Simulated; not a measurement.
Base system: Sn in the diamond structure (space group Fd-3m, No. 227; a = 6.656 Å; relaxed with 0.1 eV smearing). Axes: x, y, z lie along the cube axes.

Structures relaxed with PBE (PAW, without spin-orbit coupling).

Base:

Simulated powder pattern, Co Kα, λ = 1.79026 Å (kinematic, ideal powder, no thermal factors, no anomalous dispersion; the 14 strongest lines at most, above 2 %, up to 2θ = 90°):

```json
[
 {"2θ (°)": "26.94", "I/Imax (%)": "100", "hkl": "(111)"},
 {"2θ (°)": "44.71", "I/Imax (%)": "78", "hkl": "(220)"},
 {"2θ (°)": "52.98", "I/Imax (%)": "48", "hkl": "(311)"},
 {"2θ (°)": "65.08", "I/Imax (%)": "13", "hkl": "(400)"},
 {"2θ (°)": "71.77", "I/Imax (%)": "20", "hkl": "(331)"},
 {"2θ (°)": "82.42", "I/Imax (%)": "27", "hkl": "(422)"},
 {"2θ (°)": "88.66", "I/Imax (%)": "16", "hkl": "(333)"}
]
```

One thing is altered: biaxial strain +2.50 %, plane normal [111], relaxed out of plane (Cartesian); in-plane vectors clamped, the third vector and the atoms free.

After the change:

Simulated powder pattern, Co Kα, λ = 1.79026 Å (kinematic, ideal powder, no thermal factors, no anomalous dispersion; the 14 strongest lines at most, above 2 %, up to 2θ = 90°):

```
2θ (°)  I/Imax (%)       hkl
------  ----------  --------
26.39          100  (1 1 -1)
27.32           34     (111)
43.57           55  (2 0 -2)
44.78           51     (220)
51.66           16  (1 1 -3)
52.19           35  (3 1 -1)
53.25           13     (311)
64.25           18     (400)
69.82           13  (3 1 -3)
72.50          7.4     (331)
79.99          9.6  (2 2 -4)
80.85           19  (4 2 -2)
83.41          8.6     (422)
86.44          8.7  (1 1 -5)
```

The indices refer to the base's conventional cell; one index is shown for lines that coincide. The space group is now R-3m (No. 166).

Whether these cells are dynamically stable was not tested.
